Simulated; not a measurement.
Here is the system:

Host crystal: rock-salt TiC, a metal or without a clear band gap (PBE).

End structure of a 2x2 cell of the 1x1 (100) surface of rock-salt TiC (cut with top plane C + Ti), relaxed from a rattled start:

```
CELL_PARAMETERS angstrom
      6.12783     0.00000     0.00000
      0.00000     6.12783     0.00000
      0.00000     0.00000    25.50000
ATOMIC_POSITIONS crystal
  C  0.00000 0.00000 0.37102
  C  0.00000 0.50000 0.37102
  C  0.50000 0.00000 0.37102
  C  0.50000 0.50000 0.37102
  Ti 0.25000 0.25000 0.37574
  Ti 0.25000 0.75000 0.37574
  Ti 0.75000 0.25000 0.37574
  Ti 0.75000 0.75000 0.37574
  C  0.25000 0.25000 0.45751
  C  0.25000 0.75000 0.45751
  C  0.75000 0.25000 0.45751
  C  0.75000 0.75000 0.45751
  Ti 0.00000 0.00000 0.45820
  Ti 0.00000 0.50000 0.45820
  Ti 0.50000 0.00000 0.45820
  Ti 0.50000 0.50000 0.45820
  C  0.99999 0.99997 0.54254
  C  0.99999 0.49997 0.54254
  C  0.49999 0.99997 0.54254
  C  0.49999 0.49998 0.54254
  Ti 0.24999 0.24997 0.54183
  Ti 0.25000 0.74997 0.54183
  Ti 0.74999 0.24997 0.54183
  Ti 0.74999 0.74997 0.54183
  C  0.24998 0.24994 0.62905
  C  0.24998 0.74994 0.62905
  C  0.74998 0.24994 0.62905
  C  0.74997 0.74995 0.62905
  Ti 0.99999 0.99996 0.62432
  Ti 0.99999 0.49996 0.62432
  Ti 0.49998 0.99996 0.62432
  Ti 0.49999 0.49996 0.62432
```

Slab: 32 atoms, 6.6 Å thick at the start (thin: gaps and levels are the slab's own); k 5x5x1, smearing 0.1 eV, dipole-corrected; 16 atoms held, the rest relaxed; no spin, no spin-orbit, no U.

Q: Estimate the work function of the top face that PBE run with an electronic-structure code returns for this input.

A: 4.45 eV
